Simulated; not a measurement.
Consider the following.

```
InP
1.0
    4.17472     0.00000     0.00000
   -2.08736     3.61542     0.00000
    2.08736    -1.20514     3.40865
In P
1 1
Direct
  0.00000   0.00000   0.00000
  0.25000   0.75000   0.25000
```

Space group of this cell: F-43m, zinc blende. The cell is taken as given.

Computed with r2SCAN (plane waves, PAW).

The current runs along the normal of the first two printed vectors; no spin-orbit coupling. Scaled by the factor s: all lengths (ions clamped). Meshes 10×10×10 and 12×12 across the current in all rows.

| s | mean pressure (GPa) | slowest mid-gap decay constant κ (1/Å) |
|---|---|---|
| 0.98 | 4.9 | 0.086 |
| 1.00 | 0.1 | 0.067 |
| 1.02 | -3.5 | ? |

Take the slope of the slowest mid-gap decay constant κ against ln s from the two given rows, extrapolate to s = 1.02, and say what the run there gives.

Slope = (0.086 − 0.067) / ln 0.98 = -0.940 1/Å. The line gives 0.067 + (-0.940) × ln 1.02 = 0.048 1/Å. The run gives 0.046 1/Å, 0.002 1/Å under the line, 13 % of the predicted step.
